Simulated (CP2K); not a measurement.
Input and output of a self-consistent single point for Cs (Fm-3m, 1 atom in the cell) (CP2K).

Method: LDA (Pade form), GPW, DZVP-MOLOPT-SR-GTH basis, GTH-PADE potentials (GTH_POTENTIALS) in CP2K.

```xyz
1
Lattice="5.5838 0.0000 0.0000 2.7919 4.8357 0.0000 2.7919 1.6119 4.5591" Properties=species:S:1:pos:R:3 pbc="T T T"
Cs     0.0000     0.0000     0.0000
```

Reference input (self-consistent single point, DFT PBE, GPW, DZVP-MOLOPT-SR-GTH basis, GTH-PBE potentials (GTH_POTENTIALS)): CUTOFF = 500 Ry; REL_CUTOFF = 50 Ry; SMEAR/METHOD = GAUSSIAN; SIGMA = 0.272 eV; KPOINTS/SCHEME = MONKHORST-PACK 10 10 10; GAMMA_CENTERED = T; XC_FUNCTIONAL = PBE; Cs/BASIS_SET = DZVP-MOLOPT-SR-GTH-q9; Cs/POTENTIAL = GTH-PBE-q9; METHOD = GPW; EPS_DEFAULT = 1e-10; NGRIDS = 5. This run's input differs from it in these lines:

```diff
@@ -44,3 +44,3 @@
     &XC
-      &XC_FUNCTIONAL PBE
+      &XC_FUNCTIONAL PADE
       &END XC_FUNCTIONAL
@@ -75,3 +75,3 @@
       BASIS_SET DZVP-MOLOPT-SR-GTH-q9
-      POTENTIAL GTH-PBE-q9
+      POTENTIAL GTH-PADE-q9
     &END KIND
```

The program printed (abridged):

```
 SCF WAVEFUNCTION OPTIMIZATION

  Step     Update method      Time    Convergence         Total energy    Change
     1 NoMix/Diag. 0.30E+00      -     0.44684276       -20.2217586856 -2.02E+01
     2 Broy./Diag. 0.30E+00      -     0.00217780       -20.2485634118 -2.68E-02
     3 Broy./Diag. 0.30E+00      -     0.01230482       -20.2113135316  3.72E-02
     4 Broy./Diag. 0.30E+00      -     0.00014748       -20.2014988724  9.81E-03
     5 Broy./Diag. 0.30E+00      -     0.00007247       -20.2027390318 -1.24E-03
     6 Broy./Diag. 0.30E+00      -     0.00017519       -20.2041916608 -1.45E-03
     7 Broy./Diag. 0.30E+00      -     0.00003517       -20.2043925130 -2.01E-04
     8 Broy./Diag. 0.30E+00      -     0.00002234       -20.2040697821  3.23E-04
     9 Broy./Diag. 0.30E+00      -     0.00000406       -20.2040552112  1.46E-05
    10 Broy./Diag. 0.30E+00      -     0.00001199       -20.2040547952  4.16E-07
    11 Broy./Diag. 0.30E+00      -     0.00000036       -20.2040546002  1.95E-07
  *** SCF run converged in    11 steps ***

  Overlap energy of the core charge distribution:               0.00000000000000
  Self energy of the core charge distribution:                -42.31421876608173
  Core Hamiltonian energy:                                      8.04486164882158
  Hartree energy:                                              17.13917066139136
  Exchange-correlation energy:                                 -3.07239183574154
  Smearing free energy correction:                             -0.00147630873316
  Fermi energy:                                                 0.04779494404764

  Total energy:                                               -20.20405460015202
  Total energy (extrapolated to sigma->0):                    -20.20331644578544

                     Mulliken Population Analysis

   [... lines left out ...]

 STRESS| Analytical stress tensor [bar]
 STRESS|                        x                   y                   z
 STRESS|      x       -3.33753814608E+03  -1.45408048115E-04  -1.02823120990E-04
 STRESS|      y       -1.45408048115E-04  -3.33753635419E+03  -5.94035924957E-04
 STRESS|      z       -1.02823120990E-04  -5.94035924957E-04  -3.33753815378E+03
 STRESS| 1/3 Trace                                            -3.33753755135E+03
```

The run converged in 11 iterations. Against the reference run the pressure goes from 0.01 to -0.33 GPa.

The starting cell comes from a database of computed structures (which also holds hypothetical and non-ambient phases and stackings), without a prior relaxation at this level. Values carry the incompleteness of an atom-centred basis.
